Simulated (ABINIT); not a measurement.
**Input and output of a self-consistent single point for CaC₂ (C2/c, 6 atoms in the cell) (ABINIT)**

Method: PBEsol, norm-conserving pseudopotentials (PseudoDojo nc-sr-04 PBEsol standard) (plane waves; ABINIT 10.0.3).

Input as run:

```
# CaC2, PseudoDojo nc-sr-04 PBEsol standard
pp_dirpath "./"
pseudos "Ca.upf, C.upf"
acell 3.9550455257 3.9550455257 7.4889539250 Angstrom
rprim
         0.8456689002   -0.5337078894    0.0000000000
         0.8456689002    0.5337078894   -0.0000000000
        -0.2976648037   -0.0000000000    0.9546704482
natom 6
ntypat 2
znucl 20 6
typat 1 1 2 2 2 2
xred
         0.1745200000    0.8254800000    0.7500000000
         0.8254800000    0.1745200000    0.2500000000
         0.4207100000    0.1396700000    0.5601200000
         0.5792900000    0.8603300000    0.4398800000
         0.8603300000    0.5792900000    0.9398800000
         0.1396700000    0.4207100000    0.0601200000
ecut 41
occopt 1
nband 20
kptopt 1
ngkpt 5 5 3
nshiftk 1
shiftk 0 0 0
nstep 100
tolvrs 1.0e-12
prtwf 0
prtden 0
prtvol 1
enunit 2
```

Output, abridged:

```
 Symmetries : space group C2/c (# 15); Bravais mC (1-face-center monocl.)

 -outvars: echo values of preprocessed input variables --------
            acell      7.4739528867E+00  7.4739528867E+00  1.4152071940E+01 Bohr
             ecut      4.10000000E+01 Hartree
           enunit           2
              ixc     -116133
         kptrlatt        5    0    0      0    5    0      0    0    3
          kptrlen      3.73697644E+01
            natom           6
            nband          20
            ngfft          45      45      90
             nkpt          24
            nstep         100
             nsym           4
           ntypat           2
            rprim      8.4566890020E-01 -5.3370788940E-01  0.0000000000E+00
                       8.4566890020E-01  5.3370788940E-01 -0.0000000000E+00
                      -2.9766480370E-01 -0.0000000000E+00  9.5467044820E-01
          spgroup          15
           tolvrs      1.00000000E-12
            typat      1  1  2  2  2  2
             xred      1.7452000000E-01  8.2548000000E-01  7.5000000000E-01
                       8.2548000000E-01  1.7452000000E-01  2.5000000000E-01
                       4.2071000000E-01  1.3967000000E-01  5.6012000000E-01
                       5.7929000000E-01  8.6033000000E-01  4.3988000000E-01
                       8.6033000000E-01  5.7929000000E-01  9.3988000000E-01
                       1.3967000000E-01  4.2071000000E-01  6.0120000000E-02
            znucl       20.00000    6.00000

== DATASET  1 ==================================================================

 Real(R)+Recip(G) space primitive vectors, cartesian coordinates (Bohr,Bohr^-1):
 R(1)=  6.3204895 -3.9889076  0.0000000  G(1)=  0.0791078 -0.1253476  0.0246657
 R(2)=  6.3204895  3.9889076  0.0000000  G(2)=  0.0791078  0.1253476  0.0246657
 R(3)= -4.2125737  0.0000000 13.5105649  G(3)=  0.0000000  0.0000000  0.0740162
 Unit cell volume ucvol=  6.8125264E+02 bohr^3
 Angles (23,13,12)=  1.04579664E+02  1.04579664E+02  6.45126520E+01 degrees

 getcut: wavevector=  0.0000  0.0000  0.0000  ngfft=  45  45  90
         ecut(hartree)=     41.000   => boxcut(ratio)=   2.04306

12 -116133 2 -1 1746                          pspcod,pspxc,lmax,lloc,mmax
     nproj     2     2     2

12 -116133 1 -1 1248                          pspcod,pspxc,lmax,lloc,mmax
     nproj     2     2     0

   1.52342203E+03                                ecore*ucvol(ha*bohr**3)

_setup2: Arith. and geom. avg. npw (full set) are    8542.520    8542.511

--- !BeginCycle
solver: {iscf: 7, nstep: 100, nline: 4, wfoptalg: 0, }
tolerances: {tolvrs: 1.00E-12, }
...

     iter   Etot(hartree)      deltaE(h)  residm     vres2
 ETOT  1  -100.99454457343    -1.010E+02 7.331E-02 1.716E+03
 ETOT  2  -101.24150407321    -2.470E-01 1.217E-02 3.429E+02
 ETOT  3  -101.28635124645    -4.485E-02 4.051E-03 1.260E+00
 ETOT  4  -101.28677223500    -4.210E-04 3.565E-03 4.578E-02
 ETOT  5  -101.28677763643    -5.401E-06 1.406E-03 4.020E-02
 ETOT  6  -101.28678273090    -5.094E-06 1.565E-03 1.896E-03
   [... 2 lines left out ...]
 ETOT  9  -101.28678298380    -4.342E-10 2.265E-04 1.380E-07
 ETOT 10  -101.28678298381    -1.712E-11 1.975E-04 1.154E-08
 ETOT 11  -101.28678298381     4.405E-13 9.490E-05 3.149E-10
 ETOT 12  -101.28678298381     4.974E-13 7.195E-05 6.325E-11
 ETOT 13  -101.28678298381    -8.811E-13 4.317E-05 7.403E-13

 At SCF step   13       vres2   =  7.40E-13 < tolvrs=  1.00E-12 =>converged.

 Cartesian components of stress tensor (hartree/bohr^3)
  sigma(1 1)=  1.29886814E-04  sigma(3 2)=  0.00000000E+00
  sigma(2 2)=  1.84430743E-04  sigma(3 1)=  1.31965930E-05
  sigma(3 3)=  1.64033680E-04  sigma(2 1)=  0.00000000E+00

 ----iterations are completed or convergence reached----

 reduced coordinates (array xred) for    6 atoms
       0.174520000000      0.825480000000      0.750000000000
       0.825480000000      0.174520000000      0.250000000000
       0.420710000000      0.139670000000      0.560120000000
       0.579290000000      0.860330000000      0.439880000000
       0.860330000000      0.579290000000      0.939880000000
       0.139670000000      0.420710000000      0.060120000000
 cartesian forces (eV/Angstrom) at end:
    1     -0.00000000000000    -0.12051856431820     0.00000000000000
    2     -0.00000000000000     0.12051856431820     0.00000000000000
    3     -0.07578802977373    -0.35475474470919    -0.29888419625541
    4      0.07578802977373     0.35475474470919     0.29888419625541
    5      0.07578802977373    -0.35475474470919     0.29888419625541
    6     -0.07578802977373     0.35475474470919    -0.29888419625541
 frms,max,avg= 2.2518579E-01 3.5475474E-01   0.000E+00  0.000E+00  0.000E+00 e/A
 length scales=  7.473952886668  7.473952886668 14.152071940049 bohr
              =  3.955045525700  3.955045525700  7.488953925000 angstroms
 Fermi (or HOMO) energy (hartree) =   0.08533   Average Vxc (hartree)=  -0.34720
 Eigenvalues (hartree) for nkpt=  24  k points:
 kpt#   1, nband= 20, wtk=  0.01333, kpt=  0.0000  0.0000  0.0000 (reduced coord)
  -1.33020   -1.32998   -0.63910   -0.63513   -0.63320   -0.63306   -0.63290   -0.63277
  -0.36288   -0.35028   -0.06392   -0.00191    0.01325    0.04540    0.05389    0.05406
   0.06608    0.07217    0.19916    0.22877
 prteigrs : prtvol=0 or 1, do not print more k-points.

 Fermi (or HOMO) energy (eV) =   2.32203   Average Vxc (eV)=  -9.44766
 Eigenvalues (   eV  ) for nkpt=  24  k points:
 kpt#   1, nband= 20, wtk=  0.01333, kpt=  0.0000  0.0000  0.0000 (reduced coord)
 -36.19663  -36.19061  -17.39089  -17.28289  -17.23032  -17.22643  -17.22212  -17.21861
  -9.87440   -9.53154   -1.73922   -0.05193    0.36065    1.23536    1.46633    1.47117
   1.79819    1.96396    5.41929    6.22508
 prteigrs : prtvol=0 or 1, do not print more k-points.

--- !EnergyTerms
comment             : Components of total free energy in Hartree
kinetic             :  4.21113106448672E+01
hartree             :  2.16419414221504E+01
xc                  : -2.27679733628242E+01
Ewald energy        : -6.79741861216167E+01
psp_core            :  2.23620716752466E+00
local_psp           : -8.22154488856810E+01
non_local_psp       :  5.68136615176567E+00
total_energy        : -1.01286782983814E+02
total_energy_eV     : -2.75615353171708E+03
band_energy         : -1.39878449237654E+01
...

-Cartesian components of stress tensor (GPa)         [Pressure= -4.6912E+00 GPa]
- sigma(1 1)=  3.82140135E+00  sigma(3 2)=  0.00000000E+00
- sigma(2 2)=  5.42613890E+00  sigma(3 1)=  3.88257104E-01
- sigma(3 3)=  4.82603666E+00  sigma(2 1)=  0.00000000E+00

 Calculation completed.
```

The run converged in 13 iterations.

The starting cell comes from a database of computed structures (which also holds hypothetical and non-ambient phases and stackings), without a prior relaxation at this level. Its lattice was rescaled by a random factor within 2.5 % of one. With a pressure of about -5 GPa the cell is away from its equilibrium volume at this level.

Cost on one core of a shared machine: roughly 5 min.
